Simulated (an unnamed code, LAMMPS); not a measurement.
Σ57 (558) [1-10] symmetric tilt, annealed from start 1, in Si (diamond structure). Cell 41.30 × 15.47 × 26.17 Å, Si816, 816 atoms. Prepared with modified Tersoff potential of Kumagai et al. (Si.tersoff.mod) (LAMMPS): 40 ps at 1250 K, cooling over 40 ps and minimisation with the cell free along the normal, at the potential's lattice parameter; then scaled to the PBE one. 

Basis: localised support functions (accuracy medium) on a full density matrix. k-points: zone centre alone; occupations: Fermi-Dirac, 0.020 eV; spin polarisation not allowed. Scalar-relativistic, no spin-orbit coupling.

Q: Estimate the energy, gap and bonding that PBE, support functions at accuracy medium on the grid of 420 eV (unnamed code) returns for this input.

A: 
energy over the perfect crystal(s), per atom: 80 meV/atom
boundary energy (mean of two; the reference samples k-space alike but not identically): 0.82 J/m²
electronic character of the cell: no gap resolved at this smearing
coordination (neighbours within 2.820 Å): 97.5 % 4-fold, 2.5 % 5-fold
Si-Si bonds, mean ± spread: 2.377 ± 0.049 Å
bond angles, mean ± spread: 109.1° ± 8.2°
pressure: 0.05 GPa
